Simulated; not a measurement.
**Element substitutions in CdS**

Base system: CdS in the wurtzite structure (space group P6_3mc, No. 186).

```xyz
4
Lattice="4.1966 0.0000 0.0000 -2.0983 3.6344 0.0000 0.0000 0.0000 6.8302" Properties=species:S:1:pos:R:3 pbc="T T T"
Cd     0.0000     2.4229     6.8245
Cd     2.0983     1.2115     3.4094
S      0.0000     2.4229     2.5656
S      2.0983     1.2115     5.9807
```

Each row replaces one element on all its sites; cell and atoms are relaxed.

The values are results of PBE, spin-orbit coupling left out, earlier PAW set, not measurements.

```csv
variant,space group,shortest interatomic distance
base,P6_3mc (No. 186),4.848 bohr
S → Pd,P6_3/mmc (No. 194),5.085 bohr
S → Si,P6_3/mmc (No. 194),5.026 bohr
S → P,P6_3mc (No. 186),4.762 bohr
Cd → Cu,P6_3mc (No. 186),4.259 bohr
```

Stability against distortions was not tested. As relaxed here, CdPd, CdSi, CdP and CuS are hypothetical phases, not in the database extracts checked. The final runs are not spin-polarised.
